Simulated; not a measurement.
Cell of MoSe2 on GaSe (MoSe2 trigonal-prismatic (1H); layers strained to one cell), atoms relaxed in a fixed cell:

```xyz
24
Lattice="6.5314 0.0000 0.0000 -3.2657 5.6564 0.0000 0.0000 0.0000 29.3400" Properties=species:S:1:pos:R:3 pbc="T T T"
Se    -1.0880     5.6577     8.8947
Se     2.1780     3.7697     8.8947
Se    -1.0900     1.8853     8.8947
Ga     1.0865     1.8857    10.0753
Ga     1.0894     5.6545    10.0753
Ga    -2.1759     3.7726    10.0753
Ga     1.0861     1.8856    12.5207
Ga     1.0896     5.6541    12.5207
Ga    -2.1757     3.7730    12.5207
Se    -1.0859     5.6619    13.7000
Se     2.1805     3.7658    13.7000
Se    -1.0947     1.8850    13.7000
Se     1.6272     4.7238    17.0952
Se     3.2657     1.8855    17.0840
Se    -1.6389     4.7036    17.0952
Se     0.0117     1.8853    17.0952
Mo     3.2593     3.7692    18.7714
Mo     4.9003     0.9491    18.7714
Mo     0.0000     3.7709    18.7736
Mo     1.6375     0.9380    18.7714
Se     1.6309     4.7185    20.4527
Se     3.2657     1.8855    20.4526
Se    -1.6361     4.7095    20.4527
Se     0.0052     1.8847    20.4527
```

The numbers are results of PBE+D3(BJ) (plane waves to 420 eV, PAW), not measurements. No spin–orbit coupling; the runs are not spin-polarised. Its k-point mesh 6×6×1, Fermi–Dirac width 0.01 eV. A dipole correction is on.

### Question
Give the plane-averaged electrostatic potential energy of an electron along the normal (the smooth PAW potential), about its mean over the cell, from 5 Å under the lowest atom to 5 Å over the highest.

### Answer
```
z (Å)   V (eV)
------  ------
3.961     4.04
4.108     4.04
4.254     4.04
4.548     4.04
4.694     4.04
4.841     4.04
4.988     4.04
5.281     4.04
5.428     4.04
5.575     4.04
5.721     4.04
5.868     4.04
6.161     4.03
6.308     4.02
6.455     4.01
6.601     3.99
6.895     3.92
7.042     3.86
7.188     3.76
7.335     3.61
7.628     3.02
7.775     2.47
7.922     1.54
8.068     0.08
8.215    -1.49
8.509    -3.42
8.655    -3.98
8.802    -4.46
8.949    -4.96
9.242    -6.45
9.389    -7.33
9.535    -7.70
9.682    -7.34
9.829    -6.60
10.122   -5.63
10.269   -5.13
10.416   -4.44
10.562   -3.50
10.856   -0.96
11.002    0.20
11.149    0.88
11.296    1.08
11.589    0.23
11.736   -0.93
11.883   -2.28
12.029   -3.48
12.176   -4.43
12.469   -5.65
12.616   -6.07
12.763   -6.63
12.910   -7.37
13.203   -7.40
13.350   -6.52
13.496   -5.65
13.643   -5.02
13.790   -4.52
14.083   -3.48
14.230   -2.73
14.377   -1.58
14.523   -0.03
14.817    2.34
14.963    2.87
15.110    3.19
15.257    3.35
15.550    3.28
15.697    3.05
15.844    2.62
15.990    1.92
16.137    0.68
16.430   -3.15
16.577   -4.47
16.724   -5.22
16.870   -5.66
17.164   -6.09
17.311   -6.23
17.457   -6.37
17.604   -6.49
17.751   -6.53
18.044   -7.93
18.191  -10.36
18.337  -13.35
18.484  -16.01
18.778  -18.42
18.924  -17.71
19.071  -15.82
19.218  -13.11
19.511   -7.77
19.658   -6.70
19.804   -6.50
19.951   -6.46
20.098   -6.34
20.391   -6.08
20.538   -5.90
20.685   -5.63
20.831   -5.17
21.125   -3.00
21.271   -1.04
21.418    0.85
21.565    2.06
21.712    2.77
22.005    3.52
22.152    3.71
22.298    3.83
22.445    3.91
22.738    3.99
22.885    4.01
23.032    4.02
23.179    4.03
23.472    4.04
23.619    4.04
23.765    4.05
23.912    4.05
24.059    4.05
24.352    4.05
24.499    4.05
24.646    4.05
24.792    4.05
25.086    4.05
25.232    4.05
25.379    4.05
```
